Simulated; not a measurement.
We look at the energy of one form of BaTiO3 over another. The value is E(A) − E(B), in meV per atom.

A: BaTiO3 (R3m), 5 atoms in the cell; spin state with PBE: run without spin, k-point mesh 8×8×8 on the run's own vectors.
Space group R3m, hexagonal axes (No. 160); a = b = 5.727 Å, c = 7.072 Å, α = β = 90.00°, γ = 120.00°

```csv
atom,site,symmetry,x,y,z
Ba,3a,3m,0.0000,0.0000,0.0063
Ti,3a,3m,0.0000,0.0000,0.5206
O,9b,.m,0.1703,0.3405,0.3193
```
(The calculation used a cell of 5 atoms; values per cell refer to that cell.)

B: BaTiO3 (cubic perovskite, Pm-3m), 5 atoms in the cell; spin state with PBE: run without spin, k-point mesh 8×8×8 on the run's own vectors.
```xyz
5
Lattice="4.0194 0.0000 0.0000 0.0000 4.0194 0.0000 0.0000 0.0000 4.0194" Properties=species:S:1:pos:R:3 pbc="T T T"
Ba     0.0000     0.0000     0.0000
Ti     2.0097     2.0097     2.0097
O      2.0097     2.0097     0.0000
O      2.0097     0.0000     2.0097
O      0.0000     2.0097     2.0097
```

Plane-wave PAW calculations with the program, its PAW set soft_1, cutoff 500 eV. The structures are at rest with PBE; other levels are single points on them. Neutral cells; Fermi-Dirac smearing of at most 0.05 eV in the solids, energies taken to zero width. The lattices are those relaxed with PBE, so at other levels the solids can be strained. A dispersion term (D3(BJ), or D4 for r2SCAN) was computed beside these levels and is taken off wherever the name lacks it. Space groups of crystals are read within 0.01 Å. Static lattices, no vibrational contributions. Cells are local rest points, mostly with their start's symmetry. The runs are scalar-relativistic, without spin-orbit coupling.

What is the computed value (r2SCAN)?

-8 meV/atom for A less B, so BaTiO3 (R3m) (A) lies lower.
